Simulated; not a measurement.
Starting geometry of a relaxation of a model of amorphous Hf₁₇O₃₆La, as a machine-learned potential (CHGNet) left it. It is a model cell: composition and starting density were chosen by hand, and all elements were melted together. Formal charges leave 1 hole over.

```
CELL_PARAMETERS angstrom
      8.91488     0.00000     0.00000
      0.00000     8.91488     0.00000
      0.00000     0.00000     8.91488
ATOMIC_POSITIONS crystal
  Hf 0.64688 0.46586 0.66060
  Hf 0.79533 0.08389 0.45354
  Hf 0.46684 0.10884 0.71736
  Hf 0.14623 0.10891 0.42862
  Hf 0.21023 0.29168 0.02324
  Hf 0.78753 0.19204 0.87245
  Hf 0.31947 0.78735 0.54872
  Hf 0.33177 0.91690 0.09437
  Hf 0.84287 0.40719 0.26063
  Hf 0.08878 0.02479 0.77969
  Hf 0.93673 0.70586 0.48748
  Hf 0.67430 0.82567 0.84721
  Hf 0.64320 0.77676 0.20435
  Hf 0.54912 0.44678 0.02258
  Hf 0.19403 0.59433 0.24565
  Hf 0.45680 0.18731 0.32299
  Hf 0.27907 0.41577 0.60471
  O  0.33112 0.49922 0.09136
  O  0.20182 0.42756 0.82661
  O  0.36598 0.72989 0.32482
  O  0.29393 0.05114 0.91038
  O  0.14803 0.58839 0.50881
  O  0.43408 0.25922 0.10950
  O  0.87402 0.96573 0.83897
  O  0.16117 0.80821 0.73637
  O  0.79236 0.77240 0.04298
  O  0.78028 0.86307 0.38852
  O  0.05590 0.42443 0.12111
  O  0.96084 0.61515 0.28213
  O  0.83565 0.38311 0.75960
  O  0.48345 0.30676 0.55978
  O  0.97810 0.08361 0.58780
  O  0.16589 0.75829 0.08569
  O  0.61465 0.58940 0.85202
  O  0.95307 0.21482 0.33981
  O  0.49163 0.87524 0.68983
  O  0.22934 0.17919 0.65748
  O  0.42957 0.58611 0.60557
  O  0.25435 0.32563 0.38696
  O  0.64424 0.54965 0.20759
  O  0.75077 0.32563 0.05985
  O  0.78799 0.50528 0.47483
  O  0.36896 0.02600 0.48026
  O  0.55072 0.31186 0.82779
  O  0.50259 0.78701 0.02170
  O  0.22364 0.08972 0.20815
  O  0.68888 0.12283 0.64054
  O  0.02261 0.18273 0.93299
  O  0.67363 0.23804 0.33907
  O  0.10627 0.87213 0.43952
  O  0.60748 0.04176 0.89984
  O  0.51999 0.98158 0.23084
  O  0.83487 0.70577 0.69603
  La 0.01178 0.62134 0.89214
```

These are PBE, scalar-relativistic without spin-orbit coupling (plane waves to 420 eV, PAW) values and carry that method's errors. Sampling: the zone centre alone; Fermi-Dirac width 0.02 eV; collinear spin, started from a total moment of 1 μB (at the end a net moment of 1.0 μB). The cell may change its volume and shape.

Neighbours within Hf-Hf 3.34 Å, Hf-O 2.68 Å, Hf-La 3.65 Å, O-O 1.58 Å, O-La 3.00 Å, La-La 3.96 Å count as bonded. Two cations that share two anions don't count as bonded, nor two that share one unless they lie closer than Hf-Hf 3.25 Å, Hf-La 3.55 Å, La-La 3.85 Å.

Problem. What does the relaxation do?

Solution. The energy falls by 31 meV/atom in 42 steps, and the largest force component goes from 0.43 to 0.011 eV/Å. The run converged. The volume changes by -1.4 %, to 698.3 Å³ (the energy change holds a step of up to some meV/atom where a fresh plane-wave basis is taken at the new cell). Stress components of up to 0.0 GPa stay. Mean coordination at one set of cut-offs (metal atoms count anions alone where O, N, F or Cl are present): Hf 6.41 to 6.59, O 3.22 to 3.31, La 7.00 to 7.00. A later run seeded with moments kept them.

Problem. Which 12 atoms move most, and how (Å, apart from the cell's own change and a common shift)?

Solution. 
| atom | dx | dy | dz |
|---|---|---|---|
| O32 | -0.19 | -0.91 | -0.35 |
| Hf8 | 0.52 | 0.59 | -0.28 |
| O37 | -0.74 | 0.13 | -0.27 |
| Hf13 | -0.49 | -0.17 | 0.45 |
| O22 | -0.24 | -0.03 | 0.64 |
| O26 | 0.47 | -0.20 | -0.41 |
| O33 | 0.47 | 0.43 | -0.13 |
| O50 | 0.32 | -0.33 | -0.33 |
| Hf15 | 0.03 | 0.45 | -0.27 |
| O20 | 0.23 | -0.25 | 0.25 |
| La54 | 0.03 | -0.23 | -0.35 |
| O21 | -0.01 | 0.28 | -0.30 |
